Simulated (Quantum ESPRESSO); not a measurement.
## Parameter sweep on CoSb3 (Im-3, 16 atoms in the cell)

```xyz
16
Lattice="-4.5266 4.5266 4.5266 4.5266 -4.5266 4.5266 4.5266 4.5266 -4.5266" Properties=species:S:1:pos:R:3 pbc="T T T"
Co     2.2633     2.2633    -2.2633
Co     2.2633     2.2633     2.2633
Co     2.2633    -2.2633     2.2633
Co    -2.2633     2.2633     2.2633
Sb    -1.5042     4.5266     3.0895
Sb     6.0308     0.0000     1.4371
Sb     1.5042     4.5266     3.0895
Sb     3.0224     0.0000     1.4371
Sb     3.0895    -1.5042     4.5266
Sb     1.4371     6.0308     0.0000
Sb     3.0895     1.5042     4.5266
Sb     1.4371     3.0224     0.0000
Sb     4.5266     3.0895    -1.5042
Sb     0.0000     1.4371     6.0308
Sb     4.5266     3.0895     1.5042
Sb     0.0000     1.4371     3.0224
```

Base run A: PBE, PSlibrary ultrasoft (PBE) pseudopotentials run with Quantum ESPRESSO, self-consistent single point.

Its settings: ecutwfc = 50 Ry; ecutrho = 300 Ry; occupations = smearing; smearing = fd; degauss = 0.0073499 Ry; potentials = {Co: Co.pbe-n-rrkjus_psl.1.0.0.UPF, Sb: Sb.pbe-n-rrkjus_psl.1.0.0.UPF}; K_POINTS = automatic 4 4 4 0 0 0; conv_thr = 1e-11 Ry.

The starting cell comes from a database of computed structures (which also holds hypothetical and non-ambient phases and stackings), without a prior relaxation at this level. Spin polarisation is off.

ΔF is the free energy per atom less that of run A. 

Run A gave: pressure (GPa) 1.64; largest force (eV/Å) 0.070.

Runs:
- B: smearing: fd → gauss; degauss: 0.0073499 Ry → 0.0036749 Ry
- C: smearing: fd → gauss; degauss: 0.0073499 Ry → 0.0147 Ry
- D: degauss: 0.0073499 Ry → 0.0036749 Ry
- E: degauss: 0.0073499 Ry → 0.02205 Ry
- F: smearing: fd → mp; degauss: 0.0073499 Ry → 0.0036749 Ry
- G: smearing: fd → mp; degauss: 0.0073499 Ry → 0.02205 Ry
- H: smearing: fd → cold; degauss: 0.0073499 Ry → 0.0036749 Ry
- I: smearing: fd → cold; degauss: 0.0073499 Ry → 0.02205 Ry
- J: occupations: smearing → tetrahedra_opt; smearing: fd → default; degauss: 0.0073499 Ry → default

Question: What does run E change against A?

Answer: The free energy falls by 36.2 meV/atom, the pressure goes from 1.64 to 2.56 GPa and the largest force goes from 0.070 to 0.104 eV/Å.

| run | ΔF (meV/atom) | pressure (GPa) | largest force (eV/Å) |
|---|---|---|---|
| A | 0.00 | 1.64 | 0.070 |
| B | 0.48 | 1.61 | 0.070 |
| C | 0.34 | 1.62 | 0.068 |
| D | 0.44 | 1.61 | 0.069 |
| E | -36.2 | 2.56 | 0.104 |
| F | 0.48 | 1.61 | 0.070 |
| G | 1.14 | 1.57 | 0.062 |
| H | 0.60 | 1.61 | 0.070 |
| I | 8.7 | 1.46 | 0.095 |
| J | 0.48 | 1.61 | 0.070 |
